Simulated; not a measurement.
**Input and output of a self-consistent single point for MgSe (I4mm, 2 atoms in the cell) (unnamed code)**

Method of the run: PBE, PAW files (plane waves; the unnamed code).

Input:

Unnamed-code input:
```yaml
crystal:
  lattice:
    - [0.00000000, 2.74365000, 2.74365000]
    - [2.74365000, 0.00000000, 2.74365000]
    - [2.74365000, 2.74365000, 0.00000000]
  atoms:
    - { symbol: Mg, position: [0.00911200, 0.00911200, -0.00911200] }
    - { symbol: Se, position: [0.50000000, 0.50000000, 0.50000000] }
basis:
  ecutwfc: 420.0
kpoints:
  mp_grid:
    grid: [8, 8, 8]
hamiltonian:
  xc: pbe
  pseudopotentials:
    paw: { folder: ./paw }
    kind: paw
scf:
  occupations:
    method: fermi_dirac
    width: 0.02
output:
  forces: true
  eigenvalues: true
  stress: true
```

Output (repeated stretches shortened):

```
WARN dft: RAYON_NUM_THREADS=1 ignored (pool sized by the plan → 1); use --threads N
Pseudopotentials: kind: paw
Pseudopotential: Mg, paw, valence charge 10
Pseudopotential: Se, paw, valence charge 16
Crystal: 2 atoms, lattice volume = 41.306 Å³
Basis set: ecut = 420 eV, 869 PW (Γ), exchange–correlation on 54×54×54 points (8 copies of the dense FFT grid, shifted against one another)
Bands: 17, of which v1, the nominal top of the filled ones, is band 13 counted from 1 (12 counted from 0)
Symmetry: 8 space group operations
Space group: I4mm (ITA 107), of the structure as read, at distance tolerance 3.5e-5 Å
k-points: 59 of 512 (time reversal used)
Initial density: superposition of atomic densities (chi_scale 0.1, normalization cell, long waves kept (reshape's long-wave potential 0.00 eV rms))
Initial wavefunctions: pseudopotential atomic-orbital guess
Eigensolver: davidson
Functional: x = pbe(κ = 0.804, μ = 0.2195149727645171), c = pbe(β = 0.06672455060314922)
SCF iter   1: F=—  HF=-7395.478667 eV  |F-HF|=—  |Δ(HF+E_count)|=         —  Δρ=4.56e-2  dr2=5.04e-1  ethr=3.10e-3  ⟨swp⟩=6.0  Hψ=5112  notcnv=0
all-band conjugate gradients solve this SCF's bands
preconditioner: auto → none
SCF iter   2: F=—  HF=-7395.352204 eV  |F-HF|=—  |Δ(HF+E_count)|=   1.26e-1  Δρ=1.77e-2  dr2=7.28e-2  ethr=1.94e-3  ⟨swp⟩=2.3  Hψ=2133  notcnv=0
SCF iter   3: F=—  HF=-7395.365338 eV  |F-HF|=—  |Δ(HF+E_count)|=   1.31e-2  Δρ=4.81e-3  dr2=5.54e-3  ethr=2.80e-4  ⟨swp⟩=3.0  Hψ=1952  notcnv=0
SCF iter   4: F=—  HF=-7395.367614 eV  |F-HF|=—  |Δ(HF+E_count)|=   2.28e-3  Δρ=7.42e-4  dr2=2.13e-4  ethr=2.13e-5  ⟨swp⟩=2.2  Hψ=1960  notcnv=0
SCF iter   5: F=—  HF=-7395.367760 eV  |F-HF|=—  |Δ(HF+E_count)|=   1.46e-4  Δρ=1.83e-4  dr2=5.14e-6  ethr=8.20e-7  ⟨swp⟩=2.1  Hψ=1960  notcnv=0
SCF iter   6: F=—  HF=-7395.367770 eV  |F-HF|=—  |Δ(HF+E_count)|=   9.96e-6  Δρ=2.81e-5  dr2=2.97e-7  ethr=1.98e-8  ⟨swp⟩=2.0  Hψ=1239  notcnv=0
SCF iter   7: F=-7395.367770 eV  HF=-7395.367770 eV  |F-HF|=3.71e-10  |Δ(HF+E_count)|=   1.24e-7  Δρ=3.62e-6  dr2=5.17e-9  ethr=3.85e-10  ⟨swp⟩=5.4  Hψ=4847  notcnv=0
SCF 1 converged in 7 iterations: F = -7395.367770 eV  dr2 = 5.17e-9
SCF converged after 7 iterations
Free energy (F): -7395.367770 eV
Harris-Foulkes:  -7395.367770 eV  (|F-HF|=3.71e-10)
Internal energy: -7395.367770 eV  (E = F + TS)
E sigma→0 (E₀):  -7395.367770 eV
Fermi energy:    8.135624 eV
--- Per-component energies (eV) ---
  E_band       = -713.861015
  E_kinetic    = 183.005398
  E_local      = -4172.278333  (includes V_loc(G=0)·N_el)
  E_nonlocal   = -159.894706
  E_hartree    = 1897.340476
  E_xc         = -113.028233
  E_vxc        = -126.479585  (∫ρ·V_xc dr)
  E_paw        = -2431.654894  (= ΣΔE_a)
  E_vpaw       = -232.896067  (= ΣTr[D̂ρ^β])
  E_aug_tail   = -0.000549  (compensation charges beyond the density's cutoff)
  E_ewald      = -2598.856928
  E_smearing   = -0.000000  (= −TS)
  E_closure    = 0.000000  (closes the sum)
  Σ components = -7395.367770   (vs F -7395.367770, Δ=0.00e0)
--- Forces (eV/Å), atoms counted from 1 ---
  atom   1  Mg     0.00000000     0.00000000    -0.11104181
  atom   2  Se     0.00000000     0.00000000     0.11100014
  max |Σ_I F_I| component: 4.17e-5 eV/Å
--- Stress (GPa, compression-positive) ---
        0.693566       0.000000       0.000000
        0.000000       0.693566       0.000000
        0.000000       0.000000       0.923983
  P = ⅓ Tr σ = 0.7704 GPa (7.704 kbar)
  The stress holds the Pulay correction. Without it, at fixed plane waves, as pw.x and ABINIT print it: P = 0.7617 GPa
--- Band table (eV; the first three rows and the last of 59) ---
  k-point 0: bands = ["-68.1288", "-38.9484", "-38.9483", "-38.9426", "-38.9425", "-38.9425", "-34.8816", "-34.8816", "-34.8816", "-5.5972", "7.2354", "7.2396", "7.2396", "9.7138", "14.6707", "14.6707", "14.6752"]
  k-point 1: bands = ["-68.1288", "-38.9484", "-38.9483", "-38.9425", "-38.9425", "-38.9425", "-34.8821", "-34.8816", "-34.8816", "-5.4685", "6.0364", "7.1405", "7.1432", "10.6848", "14.3386", "14.8849", "14.8897"]
  k-point 2: bands = ["-68.1287", "-38.9484", "-38.9484", "-38.9425", "-38.9424", "-38.9423", "-34.8832", "-34.8817", "-34.8817", "-5.1247", "4.2824", "6.9312", "6.9338", "11.3034", "14.3026", "14.3058", "14.9062"]
  k-point 58: bands = ["-68.1286", "-38.9485", "-38.9481", "-38.9427", "-38.9419", "-38.9419", "-34.8844", "-34.8828", "-34.8828", "-4.2182", "3.0908", "5.5066", "5.5066", "9.0310", "11.2658", "18.7891", "19.2619"]
```

The run converged in 7 iterations.

The starting cell has typed, rounded lattice constants, without a prior relaxation at this level. Its lattice was rescaled by up to half a per cent. One atom was moved a little off its site on purpose. The unnamed code's pressure includes its estimate of the finite-basis (Pulay) stress.
